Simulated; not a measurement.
Worked example: relaxation of the atoms of HgTe (a trigonal P3_221 phase, not the zincblende one; C2 once one atom is displaced; 6 atoms in the cell).

Level of theory: LDA (PW92), PAW files made with PBE (plane waves).

The change in words: one atom moved by 0.15 angstrom; relax: default → atoms; relax.f_tol: default → 0.2 eV/Å. Reference geometry:
```
HgTe
1.0
    4.64894     0.00000     0.00000
   -2.32447     4.02610     0.00000
    0.00000     0.00000    10.37678
Hg Te
3 3
Direct
  0.68832   0.68832   0.00000
  0.31168   0.00000   0.66667
  0.00000   0.31168   0.33333
  0.51372   0.51372   0.50000
  0.48628   0.00000   0.16667
  0.00000   0.48628   0.83333
```

Reference input (self-consistent single point, DFT, LDA (PW92), plane waves, PAW files made with PBE): basis.ecutwfc = 420 eV; kpoints.mp_grid.grid = 6 6 3; hamiltonian.xc = lda; hamiltonian.pseudopotentials = {kind: paw} (the program's default PAW files); scf.occupations.method = fermi_dirac; scf.occupations.width = 0.02 eV. This run's input differs from it in these lines:

```diff
@@ -7,3 +7,3 @@
     - { symbol: Hg, position_ang: [1.599979, 2.771246, 0.000000] }
-    - { symbol: Hg, position_ang: [1.448982, 0.000000, 6.917854] }
+    - { symbol: Hg, position_ang: [1.598980, 0.000000, 6.917854] }
     - { symbol: Hg, position_ang: [-0.724491, 1.254855, 3.458922] }
@@ -21,2 +21,4 @@
   occupations: { method: fermi_dirac, width: 0.02 eV }
+relax:
+  f_tol: 0.2
 output:
```

The program printed (abridged):

```
   [... SCF lines of the steps left out ...]
relax step   1: F+E_penalty+E_count = -61054.28060336 eV  Δ(F+E_penalty+E_count) = +0.000e0 eV  max|allowed force component| = 6.165e-2 eV/Å  Δτ_max = 0.0000 Å  (5 SCF iters, dr2 threshold 1.00e-4 eV, accepted)
relax step   2: F+E_penalty+E_count = -61054.28060592 eV  Δ(F+E_penalty+E_count) = -2.560e-6 eV  max|allowed force component| = 6.158e-2 eV/Å  Δτ_max = 0.0000 Å  (4 SCF iters, accepted)
the relaxation is at rest under the 2 symmetry operations that the run kept from its start: a minimum is not shown …
Stability not checked: this state was not tested for a lower state beside it, because too few of the mixer's solves of this state at the end of the SCF gave a …
Free energy (F): -61054.280606 eV
Internal energy: -61054.280606 eV  (E = F + TS)
E sigma→0 (E₀):  -61054.280606 eV
Entropy (-TS):   -0.000000 eV (-0.000 meV/atom)
Fermi energy:    9.117515 eV
--- Forces (eV/Å), atoms counted from 1 ---
  atom   1  Hg    -0.01833538    -0.03406786    -0.00855620
   [... lines left out ...]
    - { symbol: Hg, position: [-2.726455136659034e-8, 0.31167996033879936, 0.33333317271825724] }
    - { symbol: Te, position: [0.5137200521361025, 0.513720097930976, 0.500000160615076] }
    - { symbol: Te, position: [0.486279993658771, -6.617444900424222e-24, 0.16666666666666663] }
    - { symbol: Te, position: [-4.579487339340105e-8, 0.4862799020690241, 0.8333331727182574] }
```

The run stopped without moving the atoms: the largest force at the start (0.062 eV/Å) was already below the loose tolerance of 0.2 eV/Å. The displaced atom therefore stays where it was put, and the results below are those of the displaced structure, not of a relaxed minimum.

Summary of the result:
| Item | Value |
|---|---|
| Free energy E − TS (on the zero of these files) | -61054.2806 eV |
| Gap on the k-point mesh | 0.55 eV |
| Pressure | -2.94 GPa |
| Largest force (vector length) | 0.062 eV/Å |
| Relaxation steps | 2 |

The starting cell comes from a database of computed structures (which also holds hypothetical and non-ambient phases and stackings), without a prior relaxation at this level. Its lattice was rescaled by up to half a per cent. For this run, on top of that: one atom moved by 0.15 angstrom. Spin-orbit coupling is off. The program's pressure includes its estimate of the finite-basis (Pulay) stress.

Cost on one core of a shared machine: roughly 30 s.

Keys are those of the program.
